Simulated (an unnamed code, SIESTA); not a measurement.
GaCuSe2 (I-42d, 8 atoms in the cell) computed with different codes at matched settings

Self-consistent single point.

```yaml
crystal:
  lattice:
    - [-2.82238, 2.82238, 5.59683]
    - [2.82238, -2.82238, 5.59683]
    - [2.82238, 2.82238, -5.59683]
  atoms:
    - { symbol: Ga, position: [0.25000, 0.75000, 0.50000] }
    - { symbol: Ga, position: [0.50000, 0.50000, 0.00000] }
    - { symbol: Cu, position: [0.75000, 0.25000, 0.50000] }
    - { symbol: Cu, position: [0.00000, 0.00000, 0.00000] }
    - { symbol: Se, position: [0.12122, 0.12500, 0.49622] }
    - { symbol: Se, position: [0.87500, 0.37122, 0.99622] }
    - { symbol: Se, position: [0.62878, 0.62500, 0.50378] }
    - { symbol: Se, position: [0.37500, 0.87878, 0.00378] }
```

Shared settings, as the unnamed code writes them: kpoints.mp_grid.grid = 3 3 3; magnetization.spin_orbit = true; scf.occupations.method = gaussian; scf.occupations.width = 0.1 eV. Potentials and cutoffs stand in the table.

| code | model | pressure without Pulay correction (GPa) | largest force (eV/Å) | cutoff |
|---|---|---|---|---|
| unnamed code | PBE with spin-orbit coupling, PAW files | 1.05 | 0.128 | default |
| SIESTA | GGA PBE with spin-orbit coupling, numerical atomic orbitals TZP, PseudoDojo PBE fully relativistic norm-conserving potentials (rewritten from UPF to PSML) | – | 0.167 | grid 300 Ry |

A dash marks a value that a program does not give, or that is left out as unsure.

The spread over the programs that give each value: largest force within 0.039 eV/Å.

SIESTA uses small atom-centred bases, whose incompleteness enters pressures, forces and empty levels differently from a plane-wave cutoff.

The shared mesh is coarse (it stands for a supercell whose shortest vector is 17 Å), so the values are not converged in it.

The starting cell comes from a database of computed structures (which also holds hypothetical and non-ambient phases and stackings), without a prior relaxation at this level. Its lattice was rescaled by a random factor within 2.5 % of one.

Keys are those of the unnamed code.
